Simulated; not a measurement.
Cost and result by functional for the adsorption energy of NH3 on the 1x1 (100) surface of rock-salt MgO (cut with top plane Mg + O), one in a 2x2 cell, started at the site 'top Mg', in the program (plane waves, PAW). Single points on the PBE structure, on one kind of machine; costs are rough ratios of the slab run's core time (references not counted) to the cheapest single point. r2SCAN's cost holds its higher cutoff (500 against 420 eV). Differences are taken against HSE06 for comparison alone: no measured value is at hand, so the table doesn't rank accuracy.

Host crystal: rock-salt MgO, with a band gap (PBE, scalar-relativistic without spin-orbit coupling).

Slab: 36 atoms, 6.4 Å thick at the start under the adsorbate (thin: gaps and levels are the slab's own); k 3x3x1, smearing 0.01 eV, dipole-corrected; 16 atoms held, the rest relaxed; start symmetry kept, larger cells not searched; no spin, no spin-orbit, no U, no dispersion correction. At the end it is bonded to Mg. In PBE it is, or lies within 0.03 eV of, the lowest of the starts that converged. These notes are the PBE run's. Adsorption energies are against NH3(g). A negative adsorption energy means that the adsorbate is more stable on the surface than in its reference.

```
functional                     relative cost  adsorption energy (eV)  less HSE06 (eV)
-----------------------------  -------------  ----------------------  ---------------
RPBE                                       1                   -0.21             0.20
r2SCAN                                     2                   -0.52            -0.11
HSE06                                     30                   -0.40             0.00
PBE (the relaxed run's value)              –                   -0.38             0.02
```

The values span 0.31 eV, while the single points' costs differ by a factor of roughly 30. Differences are of unrounded values.

The program is a code for electronic structure.
